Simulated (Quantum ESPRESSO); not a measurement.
Sensitivity of a calculation on a (001) slab of SiC (cut from a parent of space group no. 186; 12 atoms in the cell) to its settings

```xyz
12
Lattice="3.0766 0.0000 0.0000 -1.5383 2.6644 0.0000 0.0000 0.0000 29.2054" Properties=species:S:1:pos:R:3 pbc="T T T"
Si    -0.0561     1.7726    13.0005
Si     1.5005     0.8879    20.5701
Si     1.5259     0.8530    10.4780
Si    -0.0065     1.7886    18.1330
Si     0.0250    -0.0163     7.9759
Si    -0.0119     0.0054    15.6042
C     -0.0348     0.0645    13.7023
C      0.0205     0.0253    21.1858
C      0.0235     1.7160    11.1134
C      1.5736     0.9184    18.7110
C      1.5918     0.8762     8.5909
C      0.0017     1.7661    16.1920
```

Base run A: Quantum ESPRESSO with PBE, GBRV 1.5 ultrasoft (PBE) pseudopotentials, self-consistent single point.

Its settings: ecutwfc = 40 Ry; ecutrho = 200 Ry; occupations = smearing; smearing = marzari-vanderbilt; degauss = 0.0036749 Ry; mixing_mode = local-TF; potentials = {Si: si_pbe_v1.uspp.F.UPF, C: c_pbe_v1.2.uspp.F.UPF}; K_POINTS = automatic 5 5 1 0 0 0; tefield = true; dipfield = true; edir = 3; emaxpos = 0.969; eopreg = 0.05; eamp = 0; conv_thr = 1e-08 Ry; mixing_beta = 0.3.

The starting cell comes from a database of computed structures (which also holds hypothetical and non-ambient phases and stackings), without a prior relaxation at this level. The slab is cut from that crystal, and its faces are unrelaxed. Its atoms were displaced at random. Spin polarisation is off, though cut faces can carry moments; the slab shows no gap. In the base run, forces exceed 1 eV/Å. Without a gap this mesh is coarse (it stands for a supercell whose shortest in-plane vector is 15 Å).

ΔF is the free energy per atom less that of run A. 

Runs:
- B: tefield: true → default; dipfield: true → default; edir: 3 → default; emaxpos: 0.969 → default; eopreg: 0.05 → default; eamp: 0 → default; and 1 further keys
- C: ecutrho: 200 Ry → 80 Ry
- D: ecutwfc: 40 Ry → 32 Ry; ecutrho: 200 Ry → 160 Ry
- E: lattice scaled in the plane by 0.985; ecutwfc: 40 Ry → 24 Ry; ecutrho: 200 Ry → 120 Ry
- F: K_POINTS: automatic 5 5 1 0 0 0 → automatic 5 5 1 1 1 0
- G: degauss: 0.0036749 Ry → 0.0073499 Ry; K_POINTS: automatic 5 5 1 0 0 0 → automatic 8 8 1 0 0 0
- H: mixing_beta: 0.3 → 0.4

| run | ΔF (meV/atom) | largest force (eV/Å) | k-points |
|---|---|---|---|
| A | 0.00 | 3.365 | 13 |
| B | -0.83 | 3.347 | 13 |
| C | -6.7 | 3.364 | 13 |
| D | 2.8 | 3.365 | 13 |
| E | 31.3 | 3.301 | 13 |
| F | -7.2 | 3.705 | 13 |
| G | -6.4 | 3.540 | 34 |
| H | 0.00 | 3.365 | 13 |

Run B against A: The free energy is nearly the same (within 1 meV/atom) and the largest force goes from 3.365 to 3.347 eV/Å.

Run G against A: The free energy falls by 6.4 meV/atom and the largest force goes from 3.365 to 3.540 eV/Å.

Run C against A: The free energy falls by 6.7 meV/atom and the largest force hardly changes (3.365 to 3.364 eV/Å).
